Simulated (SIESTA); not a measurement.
# Several settings converged on a (100) slab of MgH2 (cut from a parent of space group no. 136; 12 atoms in the cell)

```
CELL_PARAMETERS angstrom
      4.53356     0.00000     0.00000
      0.00000     3.02906     0.00000
      0.00000     0.00000    22.57749
ATOMIC_POSITIONS crystal
  Mg 0.00000 0.00000 0.44980
  Mg 0.50000 0.50000 0.34940
  H  0.30400 0.00000 0.31004
  H  0.19600 0.50000 0.41044
  H  0.80400 0.50000 0.48916
  H  0.69600 0.00000 0.38876
  Mg 0.00000 0.00000 0.65060
  Mg 0.50000 0.50000 0.55020
  H  0.30400 0.00000 0.51084
  H  0.19600 0.50000 0.61125
  H  0.80400 0.50000 0.68996
  H  0.69600 0.00000 0.58956
```

Base method: GGA PBE, numerical atomic orbitals DZP, PseudoDojo PBE standard norm-conserving potentials (rewritten from UPF to PSML) (SIESTA).

Base settings: XC.functional = GGA; XC.authors = PBE; potentials = PseudoDojo PBE standard; PAO.BasisSize = DZP; PAO.EnergyShift = 0.01 Ry; MeshCutoff = 300 Ry; kgrid.MonkhorstPack = 5 7 1; OccupationFunction = FD; ElectronicTemperature = 0.01 eV; MaxSCFIterations = 150.

Core times come from one kind of shared machine, to one figure; runs under 30 s give none.

**The k-point mesh**

Only quantities that move along the ladder and can be compared are tabulated.

```tsv
kgrid.MonkhorstPack	free energy less the last step's (meV/atom)	largest difference of a force vector from the last step's (eV/Å)	gap on the mesh (eV)
2 2 1	46.89	0.160	3.208
2 3 1	6.12	0.059	4.028
3 4 1	-0.18	0.014	3.217
4 5 1	-0.05	0.004	3.586
4 6 1	0.04	0.001	3.245
5 7 1	0.01	0.000	3.291
5 8 1	0.00	0.000	3.206
6 9 1	0.00	0.000	3.202
7 11 1	0.00	0.000	3.197
9 13 1	0.00	0.000	3.161
10 15 1	0.00	0.000	3.147
12 17 1	0.00	0.000	3.156
14 20 1	0.00	0.000	3.164
```

Coarsest kgrid.MonkhorstPack that holds the free energy within 2 meV/atom of the last step, with all finer ones: 3 4 1; the step before is off by 6.1 meV/atom.

Coarsest kgrid.MonkhorstPack that holds the forces within 0.005 eV/Å of the last step, with all finer ones: 4 5 1; the step before is off by 0.014 eV/Å.

The gap on the mesh jumps up and down from mesh to mesh; it is no smooth measure of convergence.

**The depth of the slab**

On a (100) slab of MgH2 (cut from a parent of space group no. 136; 6 atoms in the cell), and deeper slabs.

Surface energy = (E_slab − N e_bulk)/2A, with e_bulk from the bulk crystal on its finest mesh (2072 k-points); errors per atom of slab and bulk, whose meshes differ, grow with N.

The mesh stays at the base's, so the ladder's end is converged at best in this setting alone.

Only quantities that move along the ladder and can be compared are tabulated; forces are left out, as grid noise moves with the cell.

```csv
atoms,unrelaxed surface energy (J/m²),gap on the mesh (eV),core time / last (rough)
6,0.775,3.308,–
12,0.779,3.291,–
18,0.780,3.338,–
24,0.790,3.366,0.4
30,0.783,3.345,0.6
36,0.785,3.334,1
```

Smallest size that holds the gap on the mesh within 0.02 eV: not settled: the last two steps still differ by 0.012 eV, over half the tolerance, so the ladder does not show it.

On the base run: the starting cell has typed, rounded lattice constants, without a prior relaxation at this level. The slab is cut from that crystal, and its faces are unrelaxed. Its lattice was rescaled by up to half a per cent. Values carry the incompleteness of an atom-centred basis. Another mesh or the band path of this cell gives a smaller gap, so this value is not converged in the mesh.
